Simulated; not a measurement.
Consider a (110) superlattice of 1 layers of Si and 3 of Ge (both in the zinc blende type), in-plane lattice that of Ge; the cell holds Si2Ge6; the substrate's cell, relaxed on its own mesh, departs from cubic by 0.3 %.

Calculation: PBE (plane waves to 420 eV, PAW). No spin–orbit coupling; PBE gaps are too small against experiment. Its k-point mesh 8×6×4, Fermi–Dirac width 0.01 eV.

### Question
Predict its period and gap.

### Answer
* **period**: 7.99 Å
* **in-plane lattice vector**: 4.078 Å
* **strain of bulk Si held on this lattice, in plane and along the normal**: +5.42 and +5.13 %, then -1.89 %
* **PBE gap of the superlattice over the mesh and listed points off it**: closed, bands overlapping by 0.1 eV
